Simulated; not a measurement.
This concerns the surface energy of the Zn(0001) slab, the mean of its two faces. Reaction: 24 Zn (hcp) → cell A.

Cell A: a slab of Zn (hcp, P6₃/mmc) cut along (0001), 24 atoms, hexagonal cell of 5.29 Å (24.2 Å²), symmetry P-3m1, 12.6 Å thick under 16 Å of vacuum, in-plane vectors held at the crystal's; planes from bottom to top: Zn4 × 6; all atoms within 0.5 Å of the crystal's sites, so no reconstruction; spin state with PBE: run without spin, k-point mesh 10×10×1.
```yaml
crystal:
  lattice:
    - [5.28860, 0.00000, 0.00000]
    - [-2.64430, 4.58006, 0.00000]
    - [0.00000, 0.00000, 28.59647]
  atoms:
    - { symbol: Zn, position: [0.16667, 0.33333, 0.27950] }
    - { symbol: Zn, position: [0.33333, 0.16667, 0.36771] }
    - { symbol: Zn, position: [0.16667, 0.33333, 0.45588] }
    - { symbol: Zn, position: [0.33333, 0.16667, 0.54412] }
    - { symbol: Zn, position: [0.16667, 0.33333, 0.63229] }
    - { symbol: Zn, position: [0.33333, 0.16667, 0.72050] }
    - { symbol: Zn, position: [0.16667, 0.83333, 0.27950] }
    - { symbol: Zn, position: [0.33333, 0.66667, 0.36771] }
    - { symbol: Zn, position: [0.16667, 0.83333, 0.45588] }
    - { symbol: Zn, position: [0.33333, 0.66667, 0.54412] }
    - { symbol: Zn, position: [0.16667, 0.83333, 0.63229] }
    - { symbol: Zn, position: [0.33333, 0.66667, 0.72050] }
    - { symbol: Zn, position: [0.66667, 0.33333, 0.27950] }
    - { symbol: Zn, position: [0.83333, 0.16667, 0.36771] }
    - { symbol: Zn, position: [0.66667, 0.33333, 0.45588] }
    - { symbol: Zn, position: [0.83333, 0.16667, 0.54412] }
    - { symbol: Zn, position: [0.66667, 0.33333, 0.63229] }
    - { symbol: Zn, position: [0.83333, 0.16667, 0.72050] }
    - { symbol: Zn, position: [0.66667, 0.83333, 0.27950] }
    - { symbol: Zn, position: [0.83333, 0.66667, 0.36771] }
    - { symbol: Zn, position: [0.66667, 0.83333, 0.45588] }
    - { symbol: Zn, position: [0.83333, 0.66667, 0.54412] }
    - { symbol: Zn, position: [0.66667, 0.83333, 0.63229] }
    - { symbol: Zn, position: [0.83333, 0.66667, 0.72050] }
```

Reference: Zn (hcp, P6₃/mmc), 8 atoms in the cell, a perfect crystal on lattice vectors that match the other cells', k-point mesh 10×10×10 on the run's own vectors.

All numbers come from an electronic-structure code, plane waves with PAW, the program's default PAW set, cutoff 420 eV, 500 eV for r2SCAN. The structures are at rest with PBE, within the held lattices; other levels are single points on them. Neutral cells; Fermi-Dirac smearing of at most 0.10 eV in the solids, energies taken to zero width. The lattices are those relaxed with PBE, so at other levels the solids can be strained, which adds to the spread. Larger cells are relaxed from a start prepared with the learned potential CHGNet till forces fall under 0.03 eV/Å, which some starts already meet. A dispersion term (D3(BJ), or D4 for r2SCAN) was computed beside these levels and is taken off wherever the name lacks it. Nuclei at rest; no vibrational terms. The structures are the rest points that the relaxations reached, not proven lowest. Values are for these cell sizes.

Q: Estimate the value that r2SCAN returns for this input.

A: 0.40 J/m², for 24 Zn (hcp) → cell A.

Q: What do the other levels give, and how wide is the spread?

A: 
```
Level  value (J/m²)  less r2SCAN
-----  ------------  -----------
PBE            0.29        -0.11
```

The levels span 0.11 J/m², from PBE (0.29) to r2SCAN (0.40).
